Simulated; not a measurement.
Take Al2Cu (space group I4/mcm, No. 140; a = 6.059 Å, c = 4.874 Å) as the base. Axes: x, y, z lie along a, b, c of the conventional cell.

Structures relaxed with PBE/PAW, no SOC, earlier PAW set.

Base:

Simulated powder pattern, Cu Kα1, λ = 1.54056 Å (kinematic, ideal powder, no thermal factors, no anomalous dispersion; the 8 strongest lines at most, above 2 %, up to 2θ = 90°):

```tsv
2θ (°)	I/Imax (%)	hkl
20.71	100	(110)
29.46	34	(200)
37.96	52	(211)
42.15	34	(220)
42.65	78	(112)
47.41	76	(310)
47.86	63	(202)
77.38	25	(332)
```

After one change:

Simulated powder pattern, Cu Kα1, λ = 1.54056 Å (kinematic, ideal powder, no thermal factors, no anomalous dispersion; the 8 strongest lines at most, above 2 %, up to 2θ = 90°):

```csv
2θ (°),I/Imax (%)
19.55,100
27.78,32
35.77,52
39.70,36
40.17,79
44.62,77
45.05,67
72.36,26
```

Q: What was done to the base?
(A) uniaxial strain ε_yy = −0.84 %
(B) biaxial strain +1.79 %, plane normal [001], relaxed out of plane
(C) isotropic strain +5.89 %
(D) biaxial strain −1.52 %, plane normal [001], relaxed out of plane

A: C, isotropic strain +5.89 %. Its volume per atom is 17.71 Å³ against 14.91 Å³, and its space group is I4/mcm (No. 140).

A biaxial case was relaxed in a doubled cell and then solved in the primitive one. Whether these cells are dynamically stable was not tested. All final runs are without spin polarisation.
